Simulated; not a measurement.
An input for Rh3Ta (1 1 0) on silicon (1 1 0) (film strained to the substrate, started from cuts of the bulks and a machine-learned relaxation):

Input:
```yaml
crystal:
  lattice:
    - [3.867874, 0.0, -0.058695311]
    - [3.867874, 5.47, -0.057068051]
    - [-1.074996215, -1.373841113, 24.836411068]
  atoms:
    - { symbol: Si, position: [0.236962946, 0.497571905, 0.111436859] }
    - { symbol: Si, position: [0.456763982, 0.756690407, 0.108078708] }
    - { symbol: Si, position: [0.221409692, 0.121164735, 0.001287113] }
    - { symbol: Si, position: [0.721541967, 0.140091753, 0.056107675] }
    - { symbol: Si, position: [0.25041497, 0.543392831, 0.267110158] }
    - { symbol: Si, position: [0.501301152, 0.792372279, 0.266626709] }
    - { symbol: Si, position: [0.240241829, 0.020154991, 0.188457184] }
    - { symbol: Si, position: [0.487905097, 0.273181324, 0.189611212] }
    - { symbol: Si, position: [0.278734239, 0.581509727, 0.422675484] }
    - { symbol: Si, position: [0.530533085, 0.829336237, 0.422690963] }
    - { symbol: Si, position: [0.264909162, 0.062097405, 0.344700561] }
    - { symbol: Si, position: [0.515053295, 0.31215944, 0.344780569] }
    - { symbol: Si, position: [0.664030299, 0.515863895, 0.580253761] }
    - { symbol: Si, position: [0.237959329, 0.951792632, 0.580803749] }
    - { symbol: Si, position: [0.289255222, 0.0994454, 0.500314678] }
    - { symbol: Si, position: [0.542911292, 0.347546729, 0.499971429] }
    - { symbol: Ta, position: [0.455013982, 0.246292548, 0.623554827] }
    - { symbol: Rh, position: [-0.046484881, 0.74446877, 0.614162765] }
    - { symbol: Ta, position: [-0.03114022, 0.774467312, 0.737483806] }
    - { symbol: Rh, position: [0.709580743, 0.512464043, 0.679227619] }
    - { symbol: Rh, position: [0.212971806, 1.009206199, 0.679334581] }
    - { symbol: Rh, position: [0.468810437, 0.275135445, 0.73618247] }
    - { symbol: Ta, position: [0.485163369, 0.301609911, 0.849778398] }
    - { symbol: Rh, position: [0.228467671, 0.03726891, 0.792728338] }
    - { symbol: Rh, position: [0.728855414, 0.536352937, 0.793389141] }
    - { symbol: Rh, position: [-0.013956452, 0.800747669, 0.849136001] }
    - { symbol: Ta, position: [0.014371462, 0.813179438, 0.957703574] }
    - { symbol: Rh, position: [0.750863193, 0.557837789, 0.906567225] }
    - { symbol: Rh, position: [0.244541791, 0.063791964, 0.906552609] }
    - { symbol: Rh, position: [0.492279136, 0.340525975, 0.971197865] }
basis:
  ecutwfc: 420
  ecutrho_ratio: 4
  xc_grid: 2
kpoints:
  mp_grid: { grid: [10, 6, 1] }
hamiltonian:
  xc: pbe
  dispersion: none
  pseudopotentials: { kind: paw }
scf:
  n_extra_bands: 39
  occupations: { method: fermi_dirac, width: 0.05 }
output:
  forces: true
  stress: true
  eigenstates:
    kpoints:
      - [0, 0, 0]
      - [0.5, 0, 0]
      - [0, 0.5, 0]
      - [0.5, 0.5, 0]
    e_range: [-3.5, 3.5]
    localisation: true
relax:
  f_tol: 0.04
  max_steps: 70
  cell: { fix: [a, b, gamma], stress_tol: 0.3 }
```

All values below come from PBE (plane waves to 420 eV, PAW). Scalar-relativistic, without spin–orbit coupling; the runs are not spin-polarised. Its k-point mesh 10×6×1, Fermi–Dirac width 0.05 eV.

**Question.** Write the closing report of this run, without the band table and long remarks, to eight decimals at most.

**Answer.** 
```
SCF converged after 6 iterations
Free energy (F): -113936.810007 eV
Harris-Foulkes:  -113936.810007 eV  (|F-HF|=9.02e-10)
Internal energy: -113936.704651 eV  (E = F + TS)
E sigma→0 (E₀):  -113936.757329 eV
Entropy (-TS):   -0.105355 eV (-3.512 meV/atom)
Fermi energy:    12.911795 eV
--- Per-component energies (eV) ---
  E_band       = -2750.930648
  E_kinetic    = 7858.262588
  E_local      = -226383.843243  (includes V_loc(G=0)·N_el)
  E_nonlocal   = 4010.498737
  E_hartree    = 109664.324326
  E_xc         = -3985.715047
  E_vxc        = -4363.199042  (∫ρ·V_xc dr)
  E_paw        = -77657.923133  (= ΣΔE_a)
  E_vpaw       = -3201.303239  (= ΣTr[D̂ρ^β])
  E_aug_tail   = 0.009445  (compensation charges beyond the density's cutoff)
  E_ewald      = 72557.681675
  E_smearing   = -0.105355  (= −TS)
  E_closure    = 0.000000  (closes the sum)
  Σ components = -113936.810007   (vs F -113936.810007, Δ=0.00e0)
--- Forces (eV/Å), atoms counted from 1 ---
  atom   1  Si     0.00185849     0.03750826    -0.00695390
  atom   2  Si    -0.01045472    -0.02148251     0.00747877
  atom   3  Si    -0.00030748    -0.00498023    -0.00562741
  atom   4  Si    -0.00249458    -0.00108294    -0.00270660
  atom   5  Si     0.00434983     0.00539328    -0.00256171
  atom   6  Si    -0.00088957     0.00016342     0.00532003
  atom   7  Si     0.00098413     0.00964938    -0.00968640
  atom   8  Si     0.00352254    -0.01586211     0.00039791
  atom   9  Si     0.00313796     0.00256209     0.00339193
  atom  10  Si    -0.00466538     0.00276009    -0.00410870
  atom  11  Si     0.00116083    -0.00357564    -0.00256640
  atom  12  Si    -0.00208083    -0.00433536    -0.00075447
  atom  13  Si     0.00301355     0.00070511     0.00113415
  atom  14  Si     0.00145929    -0.00335868    -0.00094765
  atom  15  Si     0.00400196    -0.00076684     0.00402943
  atom  16  Si    -0.00479950     0.00051344    -0.00187070
  atom  17  Ta    -0.00152646     0.00139930    -0.00115651
  atom  18  Rh     0.00019507     0.00061638    -0.00444647
  atom  19  Ta     0.00027894     0.00651723     0.00321754
  atom  20  Rh     0.00097620    -0.00376437     0.00141078
  atom  21  Rh     0.00011195    -0.00160688     0.00316179
  atom  22  Rh    -0.00178335    -0.00178324     0.00025320
  atom  23  Ta     0.00153302    -0.00758770    -0.00551709
  atom  24  Rh    -0.00002342    -0.00055952     0.00142730
  atom  25  Rh    -0.00094935     0.00469797     0.00218402
  atom  26  Rh    -0.00117805     0.01137178    -0.01222580
  atom  27  Ta     0.00018823    -0.01251763     0.00498342
  atom  28  Rh     0.00333614    -0.00373278     0.00696325
  atom  29  Rh    -0.00065144    -0.00989726    -0.00460057
  atom  30  Rh     0.00169593     0.01303467     0.02035602
  max |Σ_I F_I| component: 2.08e-5 eV/Å
--- Stress (GPa, compression-positive) ---
        2.212402      -1.219014      -0.083224
       -1.219014       3.042421       0.039095
       -0.083224       0.039096      -0.038861
  P = ⅓ Tr σ = 1.7387 GPa (17.387 kbar)
--- Relaxed structure (12 steps of the walk, 10 accepted, 1 SCFs on fresh bases) ---
  F+E_penalty+E_count = -113936.81000658 eV   max|allowed force component| = 3.751e-2 eV/Å   (the final SCF, on the basis selected at the relaxed cell)
  cell:  # Å, volume = 511.5792 Å³
    - [3.86454104, -0.00063824, -0.17092856]
    - [3.86259865, 5.46898981, -0.23470877]
    - [-1.80263220, -1.67018799, 24.30156627]
  atoms:
    - { symbol: Si, position: [0.11532461, 0.44611416, 0.10162800] }
    - { symbol: Si, position: [0.35141360, 0.69598774, 0.08266930] }
    - { symbol: Si, position: [0.27900182, 0.21122390, 0.00944720] }
    - { symbol: Si, position: [0.88833480, 0.14611633, 0.06874840] }
    - { symbol: Si, position: [0.17718627, 0.49964364, 0.25958258] }
    - { symbol: Si, position: [0.42727226, 0.74629982, 0.25507806] }
    - { symbol: Si, position: [0.14685174, -0.03421634, 0.17284729] }
    - { symbol: Si, position: [0.39917649, 0.21946614, 0.18109671] }
    - { symbol: Si, position: [0.23535520, 0.55629561, 0.41734973] }
    - { symbol: Si, position: [0.49414602, 0.80107129, 0.41554178] }
    - { symbol: Si, position: [0.20816434, 0.02536634, 0.33571062] }
    - { symbol: Si, position: [0.46161135, 0.27428198, 0.33837567] }
    - { symbol: Si, position: [0.65742083, 0.50728481, 0.58140332] }
    - { symbol: Si, position: [0.21402416, 0.96550524, 0.58083105] }
    - { symbol: Si, position: [0.26327571, 0.08098855, 0.49496715] }
    - { symbol: Si, position: [0.53160999, 0.33169871, 0.49620737] }
    - { symbol: Ta, position: [0.45480713, 0.25434462, 0.63216935] }
    - { symbol: Rh, position: [-0.05030771, 0.74993618, 0.61852649] }
    - { symbol: Ta, position: [-0.00103480, 0.79359312, 0.74401450] }
    - { symbol: Rh, position: [0.72644625, 0.52206155, 0.68469457] }
    - { symbol: Rh, position: [0.22448225, 1.02422771, 0.68457060] }
    - { symbol: Rh, position: [0.49737865, 0.29270255, 0.74046376] }
    - { symbol: Ta, position: [0.53969511, 0.33735829, 0.85730236] }
    - { symbol: Rh, position: [0.27030916, 0.06273986, 0.79868956] }
    - { symbol: Rh, position: [0.76893095, 0.56530568, 0.79904139] }
    - { symbol: Rh, position: [0.04347752, 0.83350363, 0.85728591] }
    - { symbol: Ta, position: [0.10406085, 0.85934880, 0.97371451] }
    - { symbol: Rh, position: [0.81193990, 0.60845317, 0.91572794] }
    - { symbol: Rh, position: [0.31848676, 0.09967691, 0.91306914] }
    - { symbol: Rh, position: [0.58042380, 0.38134059, 0.97115171] }
```

Cost: very roughly 60 core-minutes.
